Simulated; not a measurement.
## TiN with two functionals, biaxial strain −4.61 %, plane normal [001], relaxed out of plane

Start from TiN in the rock salt structure (space group Fm-3m, No. 225; a = 4.248 Å; relaxed with 0.1 eV smearing). Axes: x, y, z lie along the cube axes.

(Cell as relaxed with PBE.)

Levels (PAW): PBE (420 eV, without spin-orbit coupling); r2SCAN (500 eV, no spin-orbit coupling).

Each level relaxes its own structure.

```json
[
 {"base": "volume per atom", "PBE": "9.58 Å³", "r2SCAN": "9.48 Å³"},
 {"base": "lattice parameter a", "PBE": "4.248 Å", "r2SCAN": "4.233 Å"},
 {"base": "band gap", "PBE": "zero", "r2SCAN": "zero"}
]
```

Modification: biaxial strain −4.61 %, plane normal [001], relaxed out of plane (Cartesian); in-plane vectors clamped, the third vector and the atoms free.

```tsv
quantity	PBE	r2SCAN
out-of-plane strain	+2.15 %	(withheld)
energy relative to the base (free energy F)	+99 meV/atom	(withheld)
```

**Question.** Predict the r2SCAN column.

**Answer.** 
- out-of-plane strain, r2SCAN: +2.14 %
- energy relative to the base (free energy F), r2SCAN: +105 meV/atom

PBE's energy relative to the base lies 5.3 meV/atom below r2SCAN's. Neither level is exact; r2SCAN is the comparison here, not a measurement.

Whether these cells are dynamically stable was not tested. The final runs are not spin-polarised. An odd electron count without spin: TiN.
